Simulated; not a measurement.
```xyz
32
Lattice="17.5000 0.0000 0.0000 0.0000 17.5000 0.0000 0.0000 0.0000 3.8555" Properties=species:S:1:pos:R:3 pbc="T T T"
Li     5.8187     5.8187     0.0000
F      5.7245     5.7245     1.9277
F      5.6503     7.7493     0.0000
Li     5.7111     7.7258     1.9277
Li     5.7111     9.7742     0.0000
F      5.6503     9.7507     1.9277
F      5.7245    11.7755     0.0000
Li     5.8187    11.6813     1.9277
F      7.7493     5.6503     0.0000
Li     7.7258     5.7111     1.9277
Li     7.7352     7.7352     0.0000
F      7.7375     7.7375     1.9277
F      7.7375     9.7625     0.0000
Li     7.7352     9.7648     1.9277
Li     7.7258    11.7889     0.0000
F      7.7493    11.8497     1.9277
Li     9.7742     5.7111     0.0000
F      9.7507     5.6503     1.9277
F      9.7625     7.7375     0.0000
Li     9.7648     7.7352     1.9277
Li     9.7648     9.7648     0.0000
F      9.7625     9.7625     1.9277
F      9.7507    11.8497     0.0000
Li     9.7742    11.7889     1.9277
F     11.7755     5.7245     0.0000
Li    11.6813     5.8187     1.9277
Li    11.7889     7.7258     0.0000
F     11.8497     7.7493     1.9277
F     11.8497     9.7507     0.0000
Li    11.7889     9.7742     1.9277
Li    11.6813    11.6813     0.0000
F     11.7755    11.7755     1.9277
```

Levels: PBE (plane waves to 420 eV, PAW); r2SCAN (plane waves to 500 eV, PAW); HSE06. Unmarked values and the geometry are of the first. Mesh 1×1×8. No spin polarisation. One-dimensional cell, images about 11 Å apart. A model structure. Only distortions within the start's symmetry and period were free. HSE06 ran on a 1×1×5 mesh and at PBE's edge points. Buckling under compression is shut out by symmetry and the short period.

Question: Say what this body is, and give its properties.

Answer: Bare LiF wire along [100], square section, 32 atoms a period. An idealised model, cut from the bulk lattice.
```
Quantity                                                                                           Value
---------------------------------------------------------  ---------------------------------------------
largest distance between nuclei across the axis                                                   8.56 Å
energy over the bulk LiF                                                                    +78 meV/atom
PBE gap                                                    6.82 eV, indirect, from k = 0.385 × 2π/c to Γ
electron mass along the axis (PBE)                                                               0.99 mₑ
hole mass along the axis (PBE)                                                                    2.6 mₑ
valence and conduction edges under the vacuum level (PBE)                               7.74 and 0.93 eV
r2SCAN gap at this geometry                                                                      7.69 eV
HSE06 gap at this geometry                                                                       8.60 eV
axial stiffness dF/dε                                                                              96 nN
```
